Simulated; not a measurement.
## Effect of Si → Pb on WSi2

The parent structure is WSi2 (space group I4/mmm, No. 139; a = 3.212 Å, c = 7.804 Å).

It is then changed as follows: every Si is replaced by Pb; the structure is relaxed again.

All numbers come from r2SCAN, no SOC. Γ-centred 18×18×18 mesh, Fermi–Dirac width 0.05 eV, for the changed cell.

```
quantity                                   base           changed      shift
-----------------------------  ----------------  ----------------  ---------
volume per atom                        13.42 Å³          22.04 Å³  +8.629 Å³
lattice parameter a                     3.212 Å           3.674 Å  +0.4627 Å
c/a ratio                                 2.430             2.667     +0.237
space group                    I4/mmm (No. 139)  I4/mmm (No. 139)          –
shortest interatomic distance           2.577 Å           3.006 Å  +0.4280 Å
band gap                                   zero              zero          –
```

Final structure:

```yaml
crystal:
  lattice:
    - [-1.83709, 1.83709, 4.89884]
    - [1.83709, -1.83709, 4.89884]
    - [1.83709, 1.83709, -4.89884]
  atoms:
    - { symbol: W, position: [0.00000, 0.00000, 0.00000] }
    - { symbol: Pb, position: [0.34577, 0.34577, 0.00000] }
    - { symbol: Pb, position: [0.65423, 0.65423, 0.00000] }
```

Cost of the whole job for the changed cell (relaxation, final SCF and bands): very roughly 18 core-minutes.

Stability against distortions was not tested. As relaxed here, Pb2W is a hypothetical phase, not in the database extracts checked. The final runs are not spin-polarised. Pb2W has a high density of states at the Fermi level and may be magnetic at this level.
